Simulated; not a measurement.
```xyz
9
Lattice="16.5000 0.0000 0.0000 0.0000 19.0000 0.0000 0.0000 0.0000 2.6621" Properties=species:S:1:pos:R:3 pbc="T T T"
Ir     5.5774     9.5000     2.6621
Ir     6.8353     7.6312     1.3310
Ir     6.8353    11.3688     1.3310
Ir     8.2500     5.9087     0.0000
Ir     8.2500     9.5000     0.0000
Ir     8.2500    13.0913     0.0000
Ir     9.6647     7.6312     1.3310
Ir     9.6647    11.3688     1.3310
Ir    10.9226     9.5000     0.0000
```

Calculation: PBE (plane waves to 420 eV, PAW). Mesh 1×1×22. No spin polarisation, so a magnetic state wasn't tested. One-dimensional cell, images about 11 Å apart. A model structure. It keeps the symmetry and period of its start, so it need not be a minimum against all distortions. Values not marked SOC lack spin–orbit coupling. Buckling under compression is shut out by symmetry and the short period.

Task: Say what this body is, and give its properties.

Result: Bare Ir wire along [110], 9 atoms a period. An idealised model, cut from the bulk lattice.
```
Quantity                                                       Result
-----------------------------------------------  --------------------
largest distance between nuclei across the axis                7.18 Å
energy over the bulk Ir                                +1234 meV/atom
PBE gap                                          none (under 0.01 eV)
work function (PBE)                                           5.09 eV
axial stiffness dF/dε                                          295 nN
```
